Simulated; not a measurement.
Band offset of AlN/GaN (001) on GaN by the potential line-up, from a (001) superlattice of 6 double layers of AlN and 6 of GaN (both in the zinc blende type), in-plane lattice that of GaN; the cell holds Al6N12Ga6 (AlN and GaN held in this type, which need not be the stable form). Offsets are the edge of GaN less that of AlN.

Methods: PBE (plane waves to 420 eV, PAW); r2SCAN (plane waves to 500 eV, PAW); HSE06 (plane waves to 420 eV, PAW); HSE06 with spin-orbit coupling (plane waves to 420 eV, PAW). Geometries and values that name no level are of the first. Values not marked SOC have no spin–orbit coupling; PBE gaps are too small against experiment. Its k-point mesh 7×7×1, Fermi–Dirac width 0.01 eV. HSE06 ran on meshes of its own (5×5×1, 6×6×5, 5×5×4); its edges and gaps are taken over the mesh and over extra points off it, mostly where PBE has its edges.

| quantity (eV) | AlN | GaN |
|---|---|---|
| valence edge over the bulk's mean potential (HSE06) | 2.528 | 3.290 |
| conduction edge over the same (HSE06) | 6.688 | 6.040 |

In the superlattice the mean electrostatic potential energy in GaN lies -0.151 eV against that in AlN (PBE).

Task: Work out the offsets and the type of alignment.

Result: Valence: 3.290 − (2.528) + (-0.151) = +0.61 eV. Conduction: 6.040 − (6.688) + (-0.151) = -0.80 eV. The junction is type I (straddling).
